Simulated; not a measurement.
**F on the 1x1 (0001) surface of TiB2 (cut with top plane Ti), one in a 2x2 cell, started at the site 'top Ti'**

Level of theory: PBE (plane waves to 420 eV, PAW).

Slab: 41 atoms, 9.6 Å thick at the start under the adsorbate (thin: gaps and levels are the slab's own); k 5x5x1, smearing 0.1 eV, dipole-corrected; 16 atoms held, the rest relaxed; start symmetry kept, larger cells not searched; no spin, no spin-orbit, no U, no dispersion correction. At the end it is bonded to Ti. In PBE this state lies 0.88 eV over the lowest of the starts that converged ('over B at depth 1.5 Å').

- adsorption energy against ½ F2(g) = -4.49 eV
- work function of the top face = 4.86 eV
- change of the work function = 0.20 eV
- change of the step from the bottom to the top vacuum level, against the clean slab = 0.20 eV
- energy released by relaxation = 0.96 eV
- height of the binding atom over the mean of the host atoms within 0.3 Å of the top one = 1.940 Å
- nearest host atoms of the binding atom = Ti at 1.81 Å, Ti at 3.62 Å, Ti at 3.62 Å
- largest move of a host atom = 0.15 Å
- cost = about 5 core-minutes (a rough figure)

A negative adsorption energy means that the adsorbate is more stable on the surface than in its reference.
